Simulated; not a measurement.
```
CoPt
1.0
    2.67786     0.00000     0.00000
    0.00000     2.67786     0.00000
    0.00000     0.00000     3.72522
Co Pt
1 1
Direct
  0.00000   0.00000   0.00000
  0.50000   0.50000   0.50000
```

The cell is taken as given; by PBE it stands under a pressure of 3.1 GPa.

Signs of the converged moments (0: under 0.4 μB), in the order of the atoms: + +.

The collinear ferromagnetic order is imposed and was not compared with others. The moments are laid along axes of the conventional cell, in Cartesian components: c = (0.00, 0.00, 1.00); a = (1.00, 0.00, 0.00); a+b = (0.71, 0.71, 0.00). Mesh 18×18×14, Fermi-Dirac width 0.05 eV; energies are free energies at that width, and shape anisotropy is left out.

**Question.** Give the easy direction and the energies of the other directions that PBE with self-consistent spin-orbit coupling yields.

**Answer.** Lowest: c. E(a) − E(c) = 0.87 meV a cell (5.2 MJ/m³); E(a+b) − E(c) = 0.86 meV a cell (5.1 MJ/m³).

**Question.** The magnetisation is 0.79 MA/m. Give the anisotropy field and the hardness parameter κ = √(K/(μ₀M²)).

**Answer.** With K ≈ 5.1 MJ/m³: μ₀H_a = 2K/M = 13 T and κ = 2.6, without thermal spin disorder.
